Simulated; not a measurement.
# A computed series for PbTiO3: response to strain

Start from PbTiO3 in the cubic perovskite structure (space group Pm-3m, No. 221).

```xyz
5
Lattice="3.9664 0.0000 0.0000 0.0000 3.9664 0.0000 0.0000 0.0000 3.9664" Properties=species:S:1:pos:R:3 pbc="T T T"
Pb     0.0000     0.0000     0.0000
Ti     1.9832     1.9832     1.9832
O      0.0000     1.9832     1.9832
O      1.9832     1.9832     0.0000
O      1.9832     0.0000     1.9832
```

Cartesian axes are those of the cell as printed.

Strains are applied to the cell and any free atomic positions relax; under stress the whole cell relaxes.

Calculations: PBE, PAW, 420 eV (no spin-orbit coupling).

Notes on the quantities. energy relative to the base: free energy F.

```tsv
variant	band gap	pressure	energy relative to the base
base	1.66 eV	0.01 GPa	0 meV/atom
isotropic strain −1.81 %	1.58 eV	?	+21 meV/atom
isotropic strain +1.26 %	1.69 eV	?	+9.2 meV/atom
uniaxial strain ε_xx = +2.46 %	1.62 eV	-3.84 GPa	+6.1 meV/atom
uniaxial strain ε_yy = +2.42 %	1.62 eV	?	?
uniaxial stress, 2 GPa compression along x	1.60 eV	–	+0.7 meV/atom
```

**Question.** What belongs in the blanks?

**Answer.** 
- isotropic strain −1.81 %, pressure: 10.73 GPa
- isotropic strain +1.26 %, pressure: -5.97 GPa
- uniaxial strain ε_yy = +2.42 %, pressure: -3.79 GPa
- uniaxial strain ε_yy = +2.42 %, energy relative to the base: +5.9 meV/atom

With Pb present, leaving out spin-orbit coupling can change the band edges. Beyond what the load breaks, stability against distortions was not tested. All final runs are without spin polarisation. Many cubic perovskites are stable only at high temperature; tilts and polar distortions were not tested. This is not the structure that PbTiO3 has at room temperature and ambient pressure.
